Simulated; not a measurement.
System: interstitial F in wurtzite BeO (charge state -1). Computed with PBE, PAW (plane waves to 420 eV).

Settings: 72 host sites, the relaxed PBE lattice, the Γ point alone, smearing 0.01 eV, spin-restricted, no image-charge correction. No zero-point or tunnelling terms. The charge state is imposed; whether it is stable for some Fermi level was not computed. Sites that were not tried may lie lower.

Barriers: single points on a 2×2×2 k-point mesh shifted by half a step along c at the bands' geometries.

Relaxed starting cell (atoms counted from 1):

```xyz
73
Lattice="8.1354 0.0000 0.0000 -4.0677 7.0455 0.0000 0.0000 0.0000 8.8090" Properties=species:S:1:pos:R:3 pbc="T T T"
Be     1.3751     0.7776     2.1759
Be     1.3532     0.7940     6.5934
Be     0.0058     3.1493     2.1759
Be     0.0091     3.1221     6.5934
Be    -1.4280     5.4373     2.2955
Be    -1.3521     5.4811     6.5747
Be     4.0864     0.7858     2.2278
Be     4.0508     0.8539     6.4604
Be     2.7260     3.1386     2.1627
Be     2.7080     3.1282     6.5901
Be     1.3686     5.4931     2.2278
Be     1.4098     5.4283     6.4604
Be     6.7999     0.7937     2.1969
Be     6.7905     0.7883     6.5835
Be     5.4336     3.1484     2.2120
Be     5.4319     3.1283     6.6282
Be     4.0883     5.4786     2.2119
Be     4.0700     5.4872     6.6282
Be     0.0088     1.5699     4.3808
Be    -0.0045     1.5622     8.7872
Be    -1.3686     3.8941     4.4452
Be    -1.3369     3.9347     8.8063
Be    -2.7347     6.2603     4.4452
Be    -2.6837     6.2675     8.8063
Be     2.6993     1.5874     4.3749
Be     2.7089     1.5870     8.7477
Be     1.3693     3.8911     4.3749
Be     1.3738     3.8996     8.7477
Be    -0.0229     6.2486     3.9470
Be     0.1108     6.3257     8.1890
Be     5.4436     1.5881     4.3974
Be     5.3821     1.5092     8.8005
Be     4.0717     3.9156     4.4008
Be     4.0821     3.9215     8.7964
Be     2.7420     6.2674     4.3975
Be     2.6430     6.2536     8.8005
O      1.3583     0.7765     3.8467
O      1.3503     0.7897     8.2634
O     -0.0035     3.1352     3.8467
O      0.0039     3.1217     8.2634
O     -1.4608     5.4184     4.0014
O     -1.3169     5.5014     8.2776
O      4.0763     0.8663     3.9382
O      3.9795     0.9955     8.0288
O      2.7207     3.1355     3.8258
O      2.7188     3.1345     8.2637
O      1.4333     5.4442     3.9382
O      1.4968     5.2958     8.0289
O      6.7947     0.7907     3.8606
O      6.8006     0.7941     8.2358
O      5.4259     3.1444     3.8831
O      5.4451     3.1495     8.2870
O      4.0810     5.4739     3.8831
O      4.0950     5.4879     8.2870
O      0.0201     1.5764     1.6522
O      0.0049     1.5676     6.0489
O     -1.3517     3.9260     1.6733
O     -1.3466     3.9012     6.0991
O     -2.6986     6.2590     1.6733
O     -2.7176     6.2758     6.0991
O      2.7387     1.5528     1.6350
O      2.6621     1.5936     5.9990
O      1.3590     3.9425     1.6350
O      1.3560     3.8558     5.9990
O     -0.0929     6.2081     2.3286
O      0.0189     6.2727     6.2340
O      5.4503     1.6330     1.7229
O      5.4627     1.5932     6.0352
O      4.0795     3.9200     1.6649
O      4.0691     3.9141     6.0769
O      2.7842     6.2507     1.7229
O      2.7560     6.2814     6.0352
F      0.9176     6.7916     0.5998
```
Cell charge -1.

End state 1 differs by these moves (Å; atoms that move under 0.08 Å are left out):

```json
[
 {"atom": "5", "element": "Be", "Δx": "0.08", "Δy": "0.03", "Δz": "-0.07"},
 {"atom": "6", "element": "Be", "Δx": "-0.07", "Δy": "-0.01", "Δz": "-0.11"},
 {"atom": "7", "element": "Be", "Δx": "-0.01", "Δy": "0.09", "Δz": "0.07"},
 {"atom": "8", "element": "Be", "Δx": "0.02", "Δy": "-0.07", "Δz": "0.11"},
 {"atom": "28", "element": "Be", "Δx": "-0.04", "Δy": "0.09", "Δz": "0.05"},
 {"atom": "30", "element": "Be", "Δx": "-0.11", "Δy": "-0.18", "Δz": "0.00"},
 {"atom": "36", "element": "Be", "Δx": "0.09", "Δy": "0.01", "Δz": "-0.05"},
 {"atom": "42", "element": "O", "Δx": "-0.26", "Δy": "-0.04", "Δz": "-0.25"},
 {"atom": "44", "element": "O", "Δx": "0.09", "Δy": "-0.25", "Δz": "0.25"},
 {"atom": "48", "element": "O", "Δx": "0.09", "Δy": "0.16", "Δz": "0.00"},
 {"atom": "57", "element": "O", "Δx": "-0.05", "Δy": "-0.06", "Δz": "0.05"},
 {"atom": "60", "element": "O", "Δx": "-0.04", "Δy": "0.02", "Δz": "-0.10"},
 {"atom": "62", "element": "O", "Δx": "0.04", "Δy": "-0.02", "Δz": "0.10"},
 {"atom": "63", "element": "O", "Δx": "0.05", "Δy": "-0.08", "Δz": "0.09"},
 {"atom": "65", "element": "O", "Δx": "0.10", "Δy": "0.17", "Δz": "0.00"},
 {"atom": "67", "element": "O", "Δx": "-0.03", "Δy": "-0.07", "Δz": "-0.05"},
 {"atom": "71", "element": "O", "Δx": "-0.09", "Δy": "0.00", "Δz": "-0.09"},
 {"atom": "73", "element": "F", "Δx": "-0.91", "Δy": "-1.58", "Δz": "0.00"}
]
```

Estimate the forward and backward barriers to end state 1 that PBE, PAW returns for this input.

forward 0.36 eV, backward 0.36 eV; at the saddle point atom 73 has neighbours Be at 1.47, Be at 1.62; O at 1.99, O at 2.08 Å. The saddle point's order was not checked, and it lies on a symmetry element of the cell, where a band can be held.
